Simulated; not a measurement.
Take a 28-atom supercell of C in the graphite type structure (space group P6_3/mmc, No. 194; a = 2.4581 Å, c = 6.5649 Å; layered, stacked along the Cartesian z axis) at its relaxed geometry as the base.

All numbers come from Kohn–Sham DFT with the PBEsol-D3(BJ) functional, run with PAW and 420 eV plane waves, scalar-relativistic without spin-orbit coupling, earlier PAW set.

Before the change:

The mean distance from the defect site to its nearest host atoms comes out as 2.68 bohr and the pressure is 0.0 GPa.

Now apply this change: one C atom is removed, atoms relaxed at fixed cell, starting from a slightly rattled geometry.

Question: What does the calculation give for the largest displacement of a host atom from its site in the perfect cell after the change?

Answer: The largest displacement of a host atom from its site in the perfect cell comes out as 0.24 Å.

Question: What happens to the formation energy?

Answer: The formation energy E(defect cell) − (N_defect/N_perfect) E(perfect cell), N the atom counts comes out as 8.2 eV.

Question: Predict the new mean distance from the defect site to its nearest host atoms.

Answer: The mean distance from the defect site to its nearest host atoms hardly moves (2.68 bohr against 2.70 bohr).

Question: Predict the new pressure.

Answer: The pressure goes from zero to -4.7 GPa.

The cell is small, so the values are those of an ordered compound at a high defect concentration; dilute-limit values will differ. The defect cell is not spin-polarised.
